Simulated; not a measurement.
AlAs (F-43m), PBEsol with spin-orbit coupling, rigid bands run with an electronic-structure code: Condition of this run: hydrostatic pressure 10 GPa (the target of the relaxation). band gap 1.04 eV, N_c = 1.54e19 cm⁻³ and N_v = 2.34e19 cm⁻³ at 300 K, conductivity masses of 0.303 mₑ (electrons) and 0.562 mₑ (holes). Take k_BT = 0.02585 eV.

### Question
What built-in voltage has an abrupt junction with N_A = 1e16 and N_D = 1e18 cm⁻³, all dopants ionised?

### Answer
V_bi = E_g/e − (k_BT/e) ln(N_c N_v/(N_A N_D)) = 1.04 − 0.02585 × 10.49 = 0.77 V. It follows the computed gap one for one.

### Question
A film of it is 3 nm thick. Estimate the confinement energies in an infinite well.

### Answer
ħ²π²/(2m t²) = 0.376 eV·nm²/(m/mₑ × t²) gives 138 meV for electrons and 74.3 meV for holes, so the gap would widen to about 1.25 eV. Finite barriers and nonparabolic bands lower this, and with several valleys or bands the heaviest mass along the normal sets the lowest level, not this average.

### Question
Find the intrinsic carrier density and the intrinsic Fermi level.

### Answer
n_i = √(N_c N_v) exp(−E_g/2k_BT) = 1.90e19 × exp(−20.11) = 3.5e10 cm⁻³. The level lies (k_BT/2) ln(N_v/N_c) = 5 meV from mid-gap (positive towards the conduction band). Each 0.1 eV added to the gap lowers n_i by a factor of 6.9.

Rigid, parabolic bands with the computed gap; masses take one relaxation time for all states.
